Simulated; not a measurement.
Start of a relaxation of (In,Cd)(Sb,Te) alloy cell CdIn3Sb3Te (zinc blende start), prepared with a machine-learned potential:

```
CELL_PARAMETERS angstrom
     -0.00254     6.62597     6.62597
      6.62729    -0.00398     6.62741
      6.62729     6.62741    -0.00398
ATOMIC_POSITIONS crystal
  In 0.00564 0.99996 0.99996
  In 0.99683 0.99927 0.49927
  In 0.99683 0.49927 0.99927
  In 0.00563 0.49996 0.49996
  Cd 0.49889 0.99757 0.99757
  In 0.49846 0.00543 0.50543
  In 0.49846 0.50543 0.00543
  Cd 0.49889 0.49757 0.49757
  Sb 0.12621 0.12477 0.12477
  Sb 0.12595 0.12440 0.62440
  Sb 0.12595 0.62440 0.12440
  Sb 0.12621 0.62477 0.62477
  Te 0.62333 0.12372 0.12372
  Sb 0.62469 0.12487 0.62487
  Sb 0.62469 0.62487 0.12487
  Te 0.62333 0.62372 0.62372
```

All values below come from PBE (plane waves to 420 eV, PAW). Scalar-relativistic, without spin–orbit coupling. Its k-point mesh 4×4×4, Fermi–Dirac width 0.01 eV.

Held fixed: nothing of the cell; free forces relaxed under 0.03 eV/Å.

Q: What does it relax into, and how much energy is released?

A: The energy falls by 0.223 eV, and the end has space group Pm, which the start had and the run cannot lower.

```
CELL_PARAMETERS angstrom
     -0.03303     6.63005     6.63005
      6.62683    -0.03628     6.63329
      6.62683     6.63329    -0.03628
ATOMIC_POSITIONS crystal
  In 0.01339 0.99857 0.99857
  In 0.99221 0.99482 0.49482
  In 0.99221 0.49482 0.99482
  In 0.01339 0.49857 0.49857
  Cd 0.49822 0.99240 0.99240
  In 0.49422 0.01211 0.51211
  In 0.49422 0.51211 0.01211
  Cd 0.49822 0.49240 0.49240
  Sb 0.13201 0.12499 0.12499
  Sb 0.11801 0.12243 0.62243
  Sb 0.11801 0.62243 0.12243
  Sb 0.13201 0.62499 0.62499
  Te 0.62517 0.12456 0.12456
  Sb 0.62678 0.13012 0.63012
  Sb 0.62678 0.63012 0.13012
  Te 0.62517 0.62456 0.62456
```
